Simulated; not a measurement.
Output of an unnamed-code run (abridged):

```
WARN dft: RAYON_NUM_THREADS=1 ignored (pool sized by the plan → 1); use --threads N
Pseudopotentials: kind: paw
Pseudopotential: Cd, paw, valence charge 20
Pseudopotential: Ga, paw, valence charge 13
Pseudopotential: Te, paw, valence charge 16
Crystal: 7 atoms, lattice volume = 232.369 Å³
Basis set: ecut = 420 eV, 4587 PW (Γ)
Bands: 66, of which v1, the nominal top of the filled ones, is band 55 counted from 1 (54 counted from 0)
Symmetry: 4 space group operations
Space group: I-4 (ITA 82), of the structure as read, at distance tolerance 6.1e-5 Å
k-points: 14 of 64 (time reversal used)
PAW frozen core: Cd, regenerated for the run's functional, and the local potential with it
PAW frozen core: Ga, regenerated for the run's functional, and the local potential with it
PAW frozen core: Te, regenerated for the run's functional, and the local potential with it
Initial density: superposition of atomic densities (neutral atoms: chi_scale 0, normalization atom), corrected by the library's trained network
Initial wavefunctions: pseudopotential atomic-orbital guess
Eigensolver: davidson
Functional: x = slater, c = lda
SCF iter   1: F=—  HF=-42842.663349 eV  |F-HF|=—  |Δ(HF+E_count)|=         —  Δρ=5.35e-3  dr2=3.71e-2  ethr=1.77e-3  ⟨swp⟩=6.5  Hψ=3399  notcnv=0  defer=2
all-band conjugate gradients solve this SCF's bands
preconditioner: auto → Resta (q_TF=auto, 2.409 Å⁻¹)
SCF iter   2: F=—  HF=-42842.652233 eV  |F-HF|=—  |Δ(HF+E_count)|=   1.11e-2  Δρ=2.30e-3  dr2=6.34e-3  ethr=3.37e-5  ⟨swp⟩=2.6  Hψ=1940  notcnv=0  defer=58
SCF iter   3: F=—  HF=-42842.651426 eV  |F-HF|=—  |Δ(HF+E_count)|=   8.07e-4  Δρ=7.37e-4  dr2=7.09e-4  ethr=5.77e-6  ⟨swp⟩=2.1  Hψ=1031  notcnv=0  defer=58
SCF iter   4: F=—  HF=-42842.651426 eV  |F-HF|=—  |Δ(HF+E_count)|=   4.93e-8  Δρ=1.68e-4  dr2=6.93e-5  ethr=6.45e-7  ⟨swp⟩=2.0  Hψ=1164  notcnv=0  defer=58
SCF iter   5: F=—  HF=-42842.651412 eV  |F-HF|=—  |Δ(HF+E_count)|=   1.38e-5  Δρ=5.85e-5  dr2=1.01e-5  ethr=6.30e-8  ⟨swp⟩=2.0  Hψ=1298  notcnv=0  defer=58
SCF iter   6: F=—  HF=-42842.651412 eV  |F-HF|=—  |Δ(HF+E_count)|=   4.39e-8  Δρ=2.66e-5  dr2=1.81e-6  ethr=9.22e-9  ⟨swp⟩=2.3  Hψ=1293  notcnv=0  defer=58
SCF iter   7: F=—  HF=-42842.651413 eV  |F-HF|=—  |Δ(HF+E_count)|=   5.28e-7  Δρ=5.48e-6  dr2=1.06e-7  ethr=1.65e-9  ⟨swp⟩=2.0  Hψ=1298  notcnv=0  defer=58
SCF iter   8: F=-42842.651413 eV  HF=-42842.651413 eV  |F-HF|=1.45e-9  |Δ(HF+E_count)|=   5.82e-8  Δρ=1.29e-6  dr2=5.34e-9  ethr=9.09e-11  ⟨swp⟩=10.0  Hψ=3670  notcnv=0
SCF 1 converged in 8 iterations: F = -42842.651413 eV  dr2 = 5.34e-9
SCF converged after 8 iterations
Free energy (F): -42842.651413 eV
Harris-Foulkes:  -42842.651413 eV  (|F-HF|=1.45e-9)
Internal energy: -42842.651413 eV  (E = F + TS)
E sigma→0 (E₀):  -42842.651413 eV
Fermi energy:    6.791373 eV
--- Per-component energies (eV) ---
  E_band       = -1850.311728
  E_kinetic    = 1460.392707
  E_local      = -14327.506361  (includes V_loc(G=0)·N_el)
  E_nonlocal   = -324.389283
  E_hartree    = 7498.675651
  E_xc         = -805.454367
  E_vxc        = -754.059048  (∫ρ·V_xc dr)
  E_paw        = -25814.550788  (= ΣΔE_a)
  E_vpaw       = -2902.103601  (= ΣTr[D̂ρ^β])
  E_aug_tail   = -0.000992  (compensation charges beyond the density's cutoff)
  E_ewald      = -10536.756153
  E_core_change = 6.938173  (= ΣΔE_core)
  E_smearing   = -0.000000  (= −TS)
  E_closure    = -0.000000  (closes the sum)
  Σ components = -42842.651413   (vs F -42842.651413, Δ=0.00e0)
--- Forces (eV/Å), atoms counted from 1 ---
  atom   1  Cd    -0.00000000    -0.00000000     0.00000000
  atom   2  Ga    -0.00000000    -0.00000000     0.00000000
  atom   3  Ga     0.00000000     0.00000000     0.00000000
  atom   4  Te     0.08717731    -0.00174635     0.05941816
  atom   5  Te    -0.00174635    -0.08717731    -0.05941816
  atom   6  Te    -0.08717731     0.00174635     0.05941816
  atom   7  Te     0.00174635     0.08717731    -0.05941816
  max |Σ_I F_I| component: 1.39e-17 eV/Å
--- Stress (GPa, compression-positive) ---
       -2.746648      -0.000000      -0.000000
        0.000000      -2.746648      -0.000000
       -0.000000      -0.000000      -2.732153
  P = ⅓ Tr σ = -2.7418 GPa (-27.418 kbar)
  The stress holds the Pulay correction. Without it, at fixed plane waves, as pw.x and ABINIT print it: P = -2.7706 GPa
--- Band table (eV; the first three rows and the last of 14) ---
  k-point 0: bands = ["-95.5467", "-56.6952", "-56.6806", "-56.6806", "-29.7847", "-29.7841", "-29.7838", "-29.7838", "-29.7837", "-29.7831", "-29.7825", "-29.7825", "-29.7123", "-29.7116", "-29.7116", "-29.7116", "-29.6814", "-29.6809", "-29.6805", [...]
  k-point 1: bands = ["-95.5467", "-56.6952", "-56.6806", "-56.6806", "-29.7844", "-29.7841", "-29.7840", "-29.7837", "-29.7835", "-29.7832", "-29.7828", "-29.7827", "-29.7121", "-29.7117", "-29.7116", "-29.7115", "-29.6813", "-29.6808", "-29.6806", [...]
  k-point 2: bands = ["-95.5467", "-56.6952", "-56.6806", "-56.6806", "-29.7841", "-29.7840", "-29.7839", "-29.7836", "-29.7835", "-29.7832", "-29.7830", "-29.7828", "-29.7120", "-29.7117", "-29.7116", "-29.7116", "-29.6813", "-29.6808", "-29.6806", [...]
  k-point 13: bands = ["-95.5467", "-56.6952", "-56.6806", "-56.6806", "-29.7848", "-29.7848", "-29.7836", "-29.7836", "-29.7834", "-29.7827", "-29.7827", "-29.7827", "-29.7122", "-29.7116", "-29.7116", "-29.7116", "-29.6816", "-29.6807", [...]
```

The structure:

```
CELL_PARAMETERS angstrom
     -3.11858     3.11858     5.97316
      3.11858    -3.11858     5.97316
      3.11858     3.11858    -5.97316
ATOMIC_POSITIONS crystal
  Cd 0.00000 0.00000 0.00000
  Ga 0.25000 0.75000 0.50000
  Ga 0.50000 0.50000 0.00000
  Te 0.11797 0.58953 0.98194
  Te 0.41047 0.39241 0.52844
  Te 0.60759 0.13603 0.01806
  Te 0.86397 0.88203 0.47156
```

Problem. What input produced this log?

Solution. Other spellings and defaults could give the same log, and not every line can be read from it. The input that was run (DFT, LDA (PW92), plane waves, default PAW files made with PBE):

Unnamed-code input:
```yaml
# Cd(GaTe2)2
crystal:
  lattice:
    - [-3.118583, 3.118583, 5.973156]
    - [3.118583, -3.118583, 5.973156]
    - [3.118583, 3.118583, -5.973156]
  atoms:
    - { symbol: Cd, position: [0.000000, 0.000000, 0.000000] }
    - { symbol: Ga, position: [0.250000, 0.750000, 0.500000] }
    - { symbol: Ga, position: [0.500000, 0.500000, 0.000000] }
    - { symbol: Te, position: [0.117970, 0.589530, 0.981940] }
    - { symbol: Te, position: [0.410470, 0.392410, 0.528440] }
    - { symbol: Te, position: [0.607590, 0.136030, 0.018060] }
    - { symbol: Te, position: [0.863970, 0.882030, 0.471560] }
basis:
  ecutwfc: 420.0 eV
kpoints:
  mp_grid: { grid: [4, 4, 4] }
hamiltonian:
  xc: lda
  pseudopotentials: { kind: paw }
scf:
  occupations: { method: fermi_dirac, width: 0.02 eV }
output:
  forces: true
  eigenvalues: true
  stress: true
```

The starting cell comes from a database of computed structures (which also holds hypothetical and non-ambient phases and stackings), without a prior relaxation at this level. Its lattice was rescaled by up to half a per cent. Spin-orbit coupling is off. The unnamed code's pressure includes its estimate of the finite-basis (Pulay) stress.

The unnamed code is a first-principles code.
